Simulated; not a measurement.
Consider the energy of configuration A over configuration B. The value is E(A) − E(B).

Cell A: a slab of InSb (zinc blende, F-43m) cut along (110), 49 atoms, rectangular cell of 13.27 × 9.38 Å (124.5 Å²), symmetry P1 within 0.02 Å, 12.8 Å thick under 16 Å of vacuum, in-plane vectors held at the crystal's; planes from bottom to top: Sb4 | In4 | In4Sb4 × 4 | AlIn3 | InSb4, its two faces unlike (dipole correction applied); added, foreign or displaced atoms, above the top plane and within the planes: two times In bound to 3 Sb at 2.84 Å; In bound to 3 Sb at 2.85–2.87 Å; Al bound to 3 Sb at 2.74 Å; two times In bound to 3 Sb at 2.85 Å; In bound to 3 Sb at 2.96–2.99 Å; In bound to 3 Sb at 2.81 Å and others; spin state with PBE: no moments, k-point mesh 2×3×1.
```xyz
49
Lattice="13.2716 0.0000 0.0000 0.0000 9.3844 0.0000 0.0000 0.0000 28.2808" Properties=species:S:1:pos:R:3 pbc="T T T"
In     0.1318     8.1948    10.1905
In     2.9482     1.1639     8.5525
In    -0.0346     3.5033    14.8650
In     3.4091     5.8552    12.7629
In    -0.3037     8.1889    19.1973
In     3.4069     1.2237    17.4095
Sb     1.5726     3.5042     7.6790
Sb     5.0995     1.1615    10.4137
Sb     1.7430     8.1952    12.6201
Sb     5.1017     5.8441    15.0859
Sb     1.6519     3.5044    17.2158
Sb     4.7588     1.3614    19.9976
In     0.1563     3.5028    10.1954
In     2.9489     5.8441     8.5539
In     0.1072     8.1938    14.9741
In     3.4106     1.1500    12.7611
Al    -0.0863     3.5071    19.3372
In     3.4085     5.7890    17.4138
Sb     1.5793     8.1959     7.6984
Sb     5.0996     5.8450    10.4160
Sb     1.7500     3.5023    12.6206
Sb     5.1044     1.1585    15.0850
Sb     1.8321     8.1976    17.3106
Sb     4.7566     5.6555    20.0033
In     6.7553     8.1953    10.2139
In     9.5817     1.1571     8.5731
In     6.7660     3.5011    14.9387
In    10.0457     5.8712    12.7502
In     6.0967     8.2001    19.2908
In    10.1274     1.1394    17.5974
Sb     8.2053     3.5034     7.7074
Sb    11.7525     1.1598    10.4135
Sb     8.3624     8.1967    12.6331
Sb    11.6598     5.8857    15.1159
Sb     8.4801     3.4992    17.2885
Sb    11.7371     1.2773    19.9869
In     6.7665     3.5035    10.2060
In     9.5816     5.8500     8.5718
In     6.7813     8.1931    15.0305
In    10.0488     1.1364    12.7529
In     6.3202     3.5090    19.0783
In    10.1266     5.8599    17.5989
Sb     8.2012     8.1957     7.7182
Sb    11.7519     5.8459    10.4125
Sb     8.4130     3.5027    12.6015
Sb    11.6638     1.1194    15.1178
Sb     8.4280     8.1933    17.4174
Sb    11.7245     5.7257    19.9941
In     2.5383     3.5001    20.4448
```

Cell B: a slab of InSb (zinc blende, F-43m) cut along (110), 49 atoms, rectangular cell of 13.27 × 9.38 Å (124.5 Å²), symmetry Pm within 0.02 Å, 12.4 Å thick under 15 Å of vacuum, in-plane vectors held at the crystal's; planes from bottom to top: Sb4 | In4 | In4Sb4 × 4 | In3 | AlInSb4, its two faces unlike (dipole correction applied); added, foreign or displaced atoms, within the planes: two times In bound to 3 Sb at 2.84 Å; In bound to 3 Sb at 2.84–2.87 Å; two times In bound to 3 Sb at 2.85–2.86 Å; In bound to 3 Sb at 2.99–3.02 Å; In bound to 3 Sb at 2.80–2.82 Å; Al bound to 2 Sb at 2.84 Å; spin state with PBE: no moments, k-point mesh 2×3×1.
```xyz
49
Lattice="13.2716 0.0000 0.0000 0.0000 9.3844 0.0000 0.0000 0.0000 27.7305" Properties=species:S:1:pos:R:3 pbc="T T T"
In     0.1472     8.1938    10.1929
In     2.9617     1.1637     8.5256
In    -0.0365     3.5029    14.8555
In     3.4213     5.8492    12.7293
In    -0.3339     8.1970    19.2406
In     3.3858     1.2332    17.3098
Sb     1.5848     3.5022     7.6509
Sb     5.1140     1.1598    10.3849
Sb     1.7554     8.1947    12.6212
Sb     5.1337     5.8551    15.0351
Sb     1.6472     3.5038    17.1971
Sb     4.6679     1.4453    19.9488
In     0.1788     3.5017    10.1751
In     2.9623     5.8404     8.5262
In     0.1133     8.1962    14.9782
In     3.4211     1.1551    12.7313
In     0.0066     3.5047    19.7192
In     3.3832     5.7749    17.3071
Sb     1.5818     8.1941     7.6925
Sb     5.1152     5.8444    10.3841
Sb     1.7522     3.5021    12.6052
Sb     5.1342     1.1494    15.0366
Sb     1.8117     8.1960    17.3361
Sb     4.6649     5.5671    19.9462
In     6.7765     8.1949    10.2000
In     9.6039     1.1517     8.5609
In     6.7799     3.5025    14.9138
In    10.0682     5.8655    12.7429
In     5.8825     8.1991    19.1923
In    10.1202     1.1129    17.6164
Sb     8.2331     3.5016     7.6917
Sb    11.7725     1.1613    10.4034
Sb     8.3919     8.1948    12.6117
Sb    11.6600     5.8878    15.1263
Sb     8.5159     3.5050    17.2514
Sb    11.6006     1.1740    20.0823
In     6.7822     3.5015    10.1813
In     9.6045     5.8512     8.5615
In     6.8207     8.1938    15.0092
In    10.0682     1.1399    12.7417
In     6.3376     3.5074    19.0053
In    10.1200     5.8955    17.6166
Sb     8.2195     8.1935     7.7024
Sb    11.7728     5.8421    10.4048
Sb     8.4295     3.5027    12.5804
Sb    11.6584     1.1191    15.1250
Sb     8.3590     8.1967    17.4568
Sb    11.6012     5.8359    20.0816
Al     2.7154     3.5059    20.0742
```

All numbers come from an electronic-structure code, plane waves with PAW, the program's default PAW set, cutoff 420 eV, 500 eV for r2SCAN. The structures are at rest with PBE, within the held lattices; other levels are single points on them. Neutral cells; Fermi-Dirac smearing of at most 0.05 eV in the solids, energies taken to zero width. The lattices are those relaxed with PBE, so at other levels the solids can be strained, which adds to the spread. Larger cells are relaxed from a start prepared with the learned potential CHGNet, on a coarser mesh till forces fall under 0.03 eV/Å, which some starts already meet. A dispersion term (D3(BJ), or D4 for r2SCAN) was computed beside these levels and is taken off wherever the name lacks it. The PAW files were made for PBE and serve at the other functionals too. Space groups of crystals are read within 0.01 Å. Static lattices, no vibrational contributions. No structure search was made; lower ones may exist. Spin-orbit coupling is left out. No correction for cell size. Cell B has symmetry Pm within 0.02 Å and got no random move, so less symmetric positions, which may lie lower, weren't tried.

Predict the value from PBE.

-0.49 eV for A less B, so A lies lower.

What do the other levels give, and how wide is the spread?


| Functional | value (eV) | less PBE |
|---|---|---|
| r2SCAN | -0.51 | -0.02 |

The levels shown span only 0.02 eV, too little to tell them apart.
